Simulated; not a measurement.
Co2C, response to strain

Consider Co$_{2}$C (space group Pnnm, No. 58; a = 4.3006 Å, b = 4.3139 Å, c = 2.8402 Å; non-magnetic). Axes: x, y, z lie along a, b, c of the conventional cell.

Strains are applied to the cell and any free atomic positions relax; under biaxial strain the out-of-plane vector relaxes too.

The values are results of PBEsol (PAW; 420 eV plane waves; no spin-orbit coupling), earlier PAW set, not measurements.

Notes on the quantities. pressure: mean of the normal stresses, compression positive.

```tsv
case	pressure	shortest interatomic distance
base	0.0 GPa	1.877 Å
biaxial strain −4.85 %, plane normal [001], relaxed out of plane	17.6 GPa	1.800 Å
biaxial strain +1.54 %, plane normal [001], relaxed out of plane	-4.3 GPa	1.875 Å
uniaxial strain ε_zz = +2.23 %	-6.2 GPa	1.880 Å
uniaxial strain ε_zz = +2.59 %	-7.1 GPa	1.880 Å
```

Without a gap, meshes like the base's 11×11×16 leave anisotropic stresses uncertain by several tenths of a GPa, and small strain energies with them. Stability against distortions was not tested. Seeded moments were not kept for the base. All final runs are without spin polarisation.
